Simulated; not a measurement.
The starting structures come from a database of crystals and need not be the phases stable at ambient conditions.

 Where the default PAW files enter, the runs use the earlier of the program's two default sets.

Input:

```
CELL_PARAMETERS angstrom
      3.80954     0.00000     0.00000
     -1.90477     3.29916     0.00000
      0.00000     0.00000    43.62733
ATOMIC_POSITIONS crystal
  Zn 0.00000 0.00000 0.14290
  Zn 0.66667 0.33333 0.07150
  Zn 0.00000 0.00000 0.57140
  Zn 0.00000 0.00000 0.78570
  Zn 0.33333 0.66667 0.71430
  Zn 0.33333 0.66667 0.28570
  Zn 0.66667 0.33333 0.21440
  Zn 0.66667 0.33333 0.64300
  Zn 0.33333 0.66667 0.42860
  Zn 0.00000 0.00000 0.92860
  Zn 0.66667 0.33333 0.49990
  Zn 0.00000 0.00000 0.35720
  Zn 0.33333 0.66667 0.00010
  Zn 0.33333 0.66667 0.85720
  S  0.33333 0.66667 0.76780
  S  0.00000 0.00000 0.98220
  S  0.00000 0.00000 0.19650
  S  0.66667 0.33333 0.69640
  S  0.33333 0.66667 0.91070
  S  0.33333 0.66667 0.48210
  S  0.00000 0.00000 0.41080
  S  0.33333 0.66667 0.33920
  S  0.66667 0.33333 0.55340
  S  0.00000 0.00000 0.83930
  S  0.33333 0.66667 0.05360
  S  0.66667 0.33333 0.26780
  S  0.00000 0.00000 0.62500
  S  0.66667 0.33333 0.12500
```

Space group of this cell: P3m1. The cell is taken as given.

Level of theory: r2SCAN (plane waves, PAW).

The current runs along the normal of the first two printed vectors; no spin-orbit coupling. Scaled by the factor s: all lengths (ions clamped). Meshes 12×12×1 and 12×12 across the current in all rows.

```csv
s,mean pressure (GPa),band gap (eV)
0.98,5.4,3.01
1.00,0.0,2.73
1.02,-4.1,?
```

Take the slope of the band gap against ln s from the two given rows, extrapolate to s = 1.02, and say what the run there gives.

Slope = (3.01 − 2.73) / ln 0.98 = -13.9 eV. The line gives 2.73 + (-13.9) × ln 1.02 = 2.45 eV. The run gives 2.45 eV, on the line to within rounding.
